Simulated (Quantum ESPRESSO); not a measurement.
Variants of one calculation on SrLa5F17 (P1, 23 atoms in the cell)

```
SrLa5F17
1.0
    7.20369     0.00000     0.00000
    3.57485     6.32934     0.00000
    0.07652    -0.01330     7.36348
Sr La F
1 5 17
Cartesian
  2.44554   4.16990   5.32299
  4.73409   0.13254   1.88984
  6.05741   2.13065   5.56922
  6.09008   6.31510   5.57047
  4.90977   4.17892   1.84006
  1.18164   2.00571   1.85236
  8.36108   6.05090   4.21346
  8.18042   2.26980   4.21861
  7.18081   4.20904   5.94284
  7.36863   4.22990   1.78748
 10.73012   6.24817   1.76937
  6.17519   2.18310   0.60601
  5.93624   6.13722   0.61058
  5.80513   2.03858   3.06740
  5.11882   4.33584   4.24969
  4.88893   0.14121   6.86711
  4.49808   4.05755   6.90628
  0.10654   0.06105   5.51915
  3.57927   2.13928   1.42410
  3.70685   2.02727   5.12410
  2.59272   4.05299   2.77213
  2.45870   0.23357   3.07263
  1.55235   2.10344   6.86409
```

Base run A: PBEsol, GBRV 1.5 ultrasoft (PBESOL) pseudopotentials (Quantum ESPRESSO 7.5), self-consistent single point.

Its settings: ecutwfc = 40 Ry; ecutrho = 200 Ry; occupations = fixed; potentials = {Sr: sr_pbesol_v1.uspp.F.UPF, La: la_pbesol_v1.uspp.F.UPF, F: f_pbesol_v1.4.uspp.F.UPF}; K_POINTS = automatic 3 3 3 0 0 0; nbnd = 96; conv_thr = 1e-10 Ry; mixing_beta = 0.3.

The starting cell comes from a database of computed structures (which also holds hypothetical and non-ambient phases and stackings), without a prior relaxation at this level. In the base run, with a pressure of about -4 GPa the cell is away from its equilibrium volume at this level.

ΔF is the free energy per atom less that of run A. A dash stands where there is no value to compare (another energy zero or no entropy term, no result, no spin, no clean gap, or a mesh too coarse for one). Absolute energies have different zeros for different potentials, functionals, Hubbard and dispersion terms and are not compared across them.

Run A gave: pressure (GPa) -4.06; largest force (eV/Å) 0.157; gap on the mesh (eV) 6.288; k-points 14.

Runs:
- B: occupations: fixed → smearing; nbnd: 96 → default; smearing: default → methfessel-paxton; degauss: default → 0.02205 Ry
- C: ecutrho: 200 Ry → 160 Ry
- D: vdw_corr: default → grimme-d3; dftd3_version: default → 4; dftd3_threebody: default → false [PBEsol-D3(BJ)]
- E: conv_thr: 1e-10 Ry → 0.0073 Ry
- F: K_POINTS: automatic 3 3 3 0 0 0 → automatic 2 2 2 1 1 1
- G: nbnd: 96 → 108
- H: mixing_ndim: default → 6
- I: conv_thr: 1e-10 Ry → 1e-07 Ry
- J: mixing_beta: 0.3 → 0.5

Question: What does run D change against A?

Answer: The pressure goes from -4.06 to -5.76 GPa, the largest force hardly changes (0.157 to 0.156 eV/Å) and the gap on the mesh stays at 6.288 eV.

Question: What does run F change against A?

Answer: The free energy is nearly the same (within 1 meV/atom), the pressure stays at -4.06 GPa, the largest force stays at 0.157 eV/Å and the gap on the mesh goes from 6.288 to 6.415 eV.

| run | ΔF (meV/atom) | pressure (GPa) | largest force (eV/Å) | gap on the mesh (eV) | k-points |
|---|---|---|---|---|---|
| A | 0.00 | -4.06 | 0.157 | 6.288 | 14 |
| B | 0.00 | -4.06 | 0.157 | 6.288 | 14 |
| C | -0.02 | -4.06 | 0.157 | 6.288 | 14 |
| D | – | -5.76 | 0.156 | 6.288 | 14 |
| E | 1.69 | 4.42 | 0.303 | 6.375 | 14 |
| F | -0.16 | -4.06 | 0.157 | 6.415 | 4 |
| G | 0.00 | -4.06 | 0.157 | 6.288 | 14 |
| H | 0.00 | -4.06 | 0.157 | 6.288 | 14 |
| I | 0.00 | -4.07 | 0.157 | 6.288 | 14 |
| J | 0.00 | -4.06 | 0.157 | 6.288 | 14 |
